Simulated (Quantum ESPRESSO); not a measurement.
**A self-consistent single point of YAl3O6 (C2/c, 20 atoms in the cell) with Quantum ESPRESSO**

Computed with PBEsol, PseudoDojo standard norm-conserving (PBESOL) pseudopotentials (plane waves; Quantum ESPRESSO).

Input:

```fortran
&control
   calculation = 'scf'
   outdir = './work'
   pseudo_dir = './'
   verbosity = 'high'
   tprnfor = .true.
   tstress = .true.
/
&system
   ibrav = 0
   celldm(1) = 13.654018067
   nat = 20
   ntyp = 3
   ecutwfc = 85
   occupations = 'smearing'
   smearing = 'fermi-dirac'
   degauss = 0.000734986
/
&electrons
   conv_thr = 1.0d-9
/
ATOMIC_SPECIES
Y     88.9058  Y.upf
Al    26.9815  Al.upf
O     15.9990  O.upf
ATOMIC_POSITIONS angstrom
Y     3.372872750   -2.203003358    3.801582750
Y     4.832460250    2.203003358    1.267194250
Al    7.266514326   -0.686311408    1.242255867
Al    0.938818674    0.686311408    3.826521133
Al    2.398406174   -0.686311408    1.292132633
Al    5.806926826    0.686311408    3.776644367
Al    3.372872750    3.013738108    3.801582750
Al    4.832460250   -3.013738108    1.267194250
O     6.258552210    0.518907134    2.047887284
O     1.946780790   -0.518907134    3.020889717
O     3.406368290    0.518907134    0.486501216
O     4.798964710   -0.518907134    4.582275784
O     1.918770666    2.106895780    4.097345888
O     6.286562334   -2.106895780    0.971431112
O     4.826974834    2.106895780    3.505819612
O     3.378358166   -2.106895780    1.562957388
O     6.471310337    3.600621523    0.407833797
O     1.734022663   -3.600621523    4.660943203
O     3.193610163    3.600621523    2.126554703
O     5.011722837   -3.600621523    2.942222297
K_POINTS automatic
3 3 4  0 0 0
CELL_PARAMETERS alat
   0.769820037    -0.638261005     0.000000000
   0.769820037     0.638261005     0.000000000
  -0.404015963     0.000000000     0.701522458
```

The program printed (abridged):

```
     Message from routine setup:
     using ibrav=0 with symmetry is DISCOURAGED, use correct ibrav instead
     G-vector sticks info
     --------------------
     sticks:   dense  smooth     PW     G-vecs:    dense   smooth      PW
     Sum        4951    4951   1347               185855   185855   26419

     bravais-lattice index     =            0
     lattice parameter (alat)  =      13.6540  a.u.
     unit-cell volume          =    1754.8521 (a.u.)^3
     number of atoms/cell      =           20
     number of atomic types    =            3
     number of electrons       =       112.00
     number of Kohn-Sham states=           67
     kinetic-energy cutoff     =      85.0000  Ry
     charge density cutoff     =     340.0000  Ry
     scf convergence threshold =      1.0E-09
     mixing beta               =       0.7000
     number of iterations used =            8  plain     mixing
     Exchange-correlation= PBESOL
                           (   1   4  10   8   0   0   0)

     crystal axes: (cart. coord. in units of alat)
               a(1) = (   0.769820  -0.638261   0.000000 )
               a(2) = (   0.769820   0.638261   0.000000 )
               a(3) = (  -0.404016   0.000000   0.701522 )

     reciprocal axes: (cart. coord. in units 2 pi/alat)
               b(1) = (  0.649502 -0.783379  0.374057 )
               b(2) = (  0.649502  0.783379  0.374057 )
               b(3) = ( -0.000000  0.000000  1.425471 )

     ./Y.upf
     Pseudo is Norm-conserving + core correction, Zval = 11.0
     Using radial grid of 1746 points,  6 beta functions with:

     ./Al.upf
     Pseudo is Norm-conserving + core correction, Zval =  3.0
     Using radial grid of 1876 points,  6 beta functions with:

     ./O.upf
     Pseudo is Norm-conserving + core correction, Zval =  6.0
     Using radial grid of  936 points,  5 beta functions with:

     atomic species   valence    mass     pseudopotential
   [... lines left out ...]
        k(    1) = (   0.0000000   0.0000000   0.0000000), wk =   0.0555556
        k(    2) = (   0.0000000   0.0000000   0.3563678), wk =   0.1111111
        k(    3) = (   0.0000000   0.0000000  -0.7127356), wk =   0.0555556
        k(    4) = (   0.2165008   0.2611262   0.1246857), wk =   0.2222222
        k(    5) = (   0.2165008   0.2611262   0.4810534), wk =   0.2222222
        k(    6) = (   0.2165008   0.2611262  -0.5880499), wk =   0.2222222
        k(    7) = (   0.2165008   0.2611262  -0.2316821), wk =   0.2222222
        k(    8) = (   0.4330016   0.0000000   0.2493713), wk =   0.1111111
        k(    9) = (   0.4330016   0.0000000   0.6057391), wk =   0.1111111
        k(   10) = (   0.4330016   0.0000000  -0.4633643), wk =   0.1111111
        k(   11) = (   0.4330016   0.0000000  -0.1069965), wk =   0.1111111
        k(   12) = (  -0.0000000  -0.5222524  -0.0000000), wk =   0.1111111
        k(   13) = (  -0.0000000  -0.5222524   0.3563678), wk =   0.2222222
        k(   14) = (  -0.0000000  -0.5222524  -0.7127356), wk =   0.1111111

     Dense  grid:   185855 G-vectors     FFT dimensions: (  81,  81,  72)

     Initial potential from superposition of free atoms

     starting charge     111.9777, renormalised to     112.0000
     Self-consistent Calculation

     iteration #  1     ecut=    85.00 Ry     beta= 0.70
     Davidson diagonalization with overlap

---- Real-time Memory Report at c_bands before calling an iterative solver
           624 MiB given to the printing process from OS
           567 MiB allocation reported by mallinfo(arena+hblkhd)
------------------
     ethr =  1.00E-02,  avg # of iterations =  2.1

     total energy              =    -586.68923132 Ry
     estimated scf accuracy    <       5.79159524 Ry

     iteration #  2     ecut=    85.00 Ry     beta= 0.70
     Davidson diagonalization with overlap

---- Real-time Memory Report at c_bands before calling an iterative solver
           680 MiB given to the printing process from OS
           627 MiB allocation reported by mallinfo(arena+hblkhd)
------------------
     ethr =  5.17E-03,  avg # of iterations =  2.4

     total energy              =    -588.15997021 Ry
     estimated scf accuracy    <       5.67303061 Ry

     iteration #  3     ecut=    85.00 Ry     beta= 0.70
   [... lines left out ...]
------------------
     ethr =  5.07E-03,  avg # of iterations =  2.0

     total energy              =    -589.20697332 Ry
     estimated scf accuracy    <       0.06504492 Ry

   [... 8 blocks of this kind left out ...]

     iteration # 12     ecut=    85.00 Ry     beta= 0.70
     Davidson diagonalization with overlap

---- Real-time Memory Report at c_bands before calling an iterative solver
           738 MiB given to the printing process from OS
           673 MiB allocation reported by mallinfo(arena+hblkhd)
------------------
     ethr =  2.92E-11,  avg # of iterations =  2.4

     total energy              =    -589.24381173 Ry
     estimated scf accuracy    <          7.6E-09 Ry

     iteration # 13     ecut=    85.00 Ry     beta= 0.70
     Davidson diagonalization with overlap

---- Real-time Memory Report at c_bands before calling an iterative solver
           738 MiB given to the printing process from OS
           673 MiB allocation reported by mallinfo(arena+hblkhd)
------------------
     ethr =  6.79E-12,  avg # of iterations =  2.0
     End of self-consistent calculation

          k = 0.0000 0.0000 0.0000 ( 23231 PWs)   bands (ev):

   -35.2015 -35.2010 -15.7784 -15.7720 -15.5213 -15.4976 -15.4910 -15.4866
   -12.8106 -12.1530 -12.0597 -11.7560 -11.5671 -11.4980 -11.4046 -11.3745
   -11.3650 -11.3241 -11.0837 -10.9961  -0.7464  -0.6554  -0.5603  -0.0265
     0.0185   0.6724   0.9748   1.1170   1.3029   1.4060   1.5418   1.8065
     1.8255   1.9554   2.0359   2.1822   2.3790   2.4746   2.6350   2.6526
     2.9760   3.1399   3.1844   3.3151   3.3475   3.4107   3.4308   3.6299
     3.7827   3.8791   3.9077   3.9583   4.0097   4.0931   4.2558   4.3889
     8.6765  10.6964  10.7515  10.8703  10.8757  11.1754  11.1925  11.2736
    11.6791  12.3111  12.6690

     occupation numbers
     1.0000   1.0000   1.0000   1.0000   1.0000   1.0000   1.0000   1.0000
     1.0000   1.0000   1.0000   1.0000   1.0000   1.0000   1.0000   1.0000
     1.0000   1.0000   1.0000   1.0000   1.0000   1.0000   1.0000   1.0000
     1.0000   1.0000   1.0000   1.0000   1.0000   1.0000   1.0000   1.0000
     1.0000   1.0000   1.0000   1.0000   1.0000   1.0000   1.0000   1.0000
     1.0000   1.0000   1.0000   1.0000   1.0000   1.0000   1.0000   1.0000
     1.0000   1.0000   1.0000   1.0000   1.0000   1.0000   1.0000   1.0000
     0.0000   0.0000   0.0000   0.0000   0.0000   0.0000   0.0000   0.0000
     0.0000   0.0000   0.0000

          k = 0.0000 0.0000 0.3564 ( 23196 PWs)   bands (ev):

   -35.2014 -35.2010 -15.8032 -15.7928 -15.5181 -15.4997 -15.4915 -15.4871
   -12.5861 -12.1412 -12.0527 -11.7928 -11.5783 -11.5659 -11.4156 -11.3961
   -11.3652 -11.2278 -11.1282 -11.1171  -0.7153  -0.7123  -0.4295  -0.1235
     0.2071   0.6949   0.9714   1.0010   1.2085   1.4074   1.4676   1.7216
     2.0615   2.0965   2.2248   2.2911   2.3094   2.3394   2.4021   2.6834
     2.8352   3.0169   3.2020   3.2935   3.3446   3.4285   3.5989   3.7182
     3.7515   3.7901   3.8773   3.9249   4.0821   4.1414   4.1917   4.2193
     9.3761  10.6715  10.7398  10.8820  10.9395  11.1269  11.2461  11.3519
    11.5904  12.0473  12.3132

     occupation numbers
   [... lines left out ...]
     the Fermi energy is     6.7602 ev
!    total energy              =    -589.24381173 Ry
   [... lines left out ...]
     atom    8 type  2   force =     0.00000000   -0.00576589    0.00000000
     atom    9 type  3   force =    -0.00454239    0.00399330   -0.00196476
     atom   10 type  3   force =     0.00454239   -0.00399330    0.00196476
     atom   11 type  3   force =     0.00454239    0.00399330    0.00196476
     atom   12 type  3   force =    -0.00454239   -0.00399330   -0.00196476
     atom   13 type  3   force =    -0.00084094    0.00253040    0.00624622
     atom   14 type  3   force =     0.00084094   -0.00253040   -0.00624622
     atom   15 type  3   force =     0.00084094    0.00253040   -0.00624622
     atom   16 type  3   force =    -0.00084094   -0.00253040    0.00624622
     atom   17 type  3   force =    -0.00592925   -0.00358140    0.00345152
     atom   18 type  3   force =     0.00592925    0.00358140   -0.00345152
     atom   19 type  3   force =     0.00592925   -0.00358140   -0.00345152
     atom   20 type  3   force =    -0.00592925    0.00358140    0.00345152

     Total force =     0.026514     Total SCF correction =     0.000007

          total   stress  (Ry/bohr**3)                   (kbar)     P=       -7.82
  -0.00003548   0.00000000   0.00000765           -5.22        0.00        1.13
   0.00000000  -0.00006291   0.00000000            0.00       -9.25        0.00
   0.00000765   0.00000000  -0.00006103            1.13        0.00       -8.98

   JOB DONE.
```

The run converged in 13 iterations.

The starting cell comes from a database of computed structures (which also holds hypothetical and non-ambient phases and stackings), without a prior relaxation at this level. Its lattice was rescaled by a random factor within 2.5 % of one.

Cost on one core of a shared machine: roughly 20 min.
